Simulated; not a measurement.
Habitual settings against a tight run: GaN (F-43m, 2 atoms in the cell)

Self-consistent single point.

```
CELL_PARAMETERS angstrom
      0.00000     2.20032     2.20032
      2.20032     0.00000     2.20032
      2.20032     2.20032     0.00000
ATOMIC_POSITIONS crystal
  Ga 0.00000 0.00000 0.00000
  N  0.75000 0.75000 0.75000
```

Method of the run: PBEsol, PAW files made with PBE (plane waves).

Base settings: basis.ecutwfc = 420 eV; kpoints.mp_grid.grid = 7 7 7; hamiltonian.xc = pbesol; hamiltonian.pseudopotentials = {kind: paw} (an earlier, softer set of the program's PAW files); scf.occupations.method = fermi_dirac; scf.occupations.width = 0.02 eV.

Tight run (finer mesh or higher cutoff; not a proven limit): basis.ecutwfc: 420 eV → 590 eV; kpoints.mp_grid.grid: 7 7 7 → 10 10 10; scf.convergence.dr2_threshold: default (1e-07 eV) → 1e-09 eV. It gave top of the valence band (on the code's own zero) 10.63 eV; gap on the k-point mesh 2.12 eV; pressure 14.28 GPa.

Quick runs, as changes from the base:
- A: the base itself
- B: basis.ecutwfc: 420 eV → 250 eV; kpoints.mp_grid.grid: 7 7 7 → 6 6 6; scf.convergence.dr2_threshold: default (1e-07 eV) → 0.0001 eV
- C: basis.ecutwfc: 420 eV → 250 eV; kpoints.mp_grid.grid: 7 7 7 → 3 3 3; scf.occupations.method: fermi_dirac → methfessel_paxton; scf.occupations.width: 0.02 eV → 0.272 eV
- D: kpoints.mp_grid.grid: 7 7 7 → 4 4 4; scf.convergence.dr2_threshold: default (1e-07 eV) → 0.0001 eV
- E: basis.ecutwfc: 420 eV → 335 eV; kpoints.mp_grid.grid: 7 7 7 → 2 2 2; hamiltonian.xc: pbesol → lda; scf.occupations.method: fermi_dirac → methfessel_paxton; scf.occupations.width: 0.02 eV → 0.5 eV [LDA (PW92)]
- F: kpoints.mp_grid.grid: 7 7 7 → 4 4 4; hamiltonian.xc: pbesol → b3lyp [B3LYP]
- G: kpoints.mp_grid.grid: 7 7 7 → 4 4 4; hamiltonian.xc: pbesol → hse06 [HSE06]

Energies are extrapolated to zero smearing width, which holds to low order in the width alone.

Dashes: energy of E, F, G, another energy zero; gap of E, left out as unsure on this mesh or at this smearing; count of F, G, another kind of functional, whose work the count does not hold.

Gaps are read on each run's own mesh, which may miss the band edges.

† marks runs with another functional, U, potentials or spin treatment: their distance from the tight run is not a convergence error alone.

The count of work is k-points × plane waves × bands × iterations; it is no time. 

Pressures in the table are the program's without its Pulay estimate, at a fixed set of plane waves; the tight run's value above holds the estimate.

The starting cell comes from a database of computed structures (which also holds hypothetical and non-ambient phases and stackings), without a prior relaxation at this level. Its lattice was rescaled by a random factor within 2.5 % of one. In the base run, with a pressure of about 14 GPa the cell is away from its equilibrium volume at this level.

```csv
run,energy less tight (meV/atom),pressure less tight (GPa),gap on the mesh less tight (eV),count of work / tight
A,2.8,-0.32,-0.002,0.22
B,896.5,-76.77,-0.174,0.066
C,1144.9,-82.98,-0.239,0.019
D,35.3,-0.31,-0.022,0.075
E†,–,-7.28,–,0.024
F†,–,5.94,1.858,–
G†,–,0.45,1.394,–
```

Among the runs at the tight run's level, the energy misses run from 2.8 to 1144.9 meV/atom.

Left out of this page: 1 run of the series with a known weakness of the program.

Keys are those of the program.
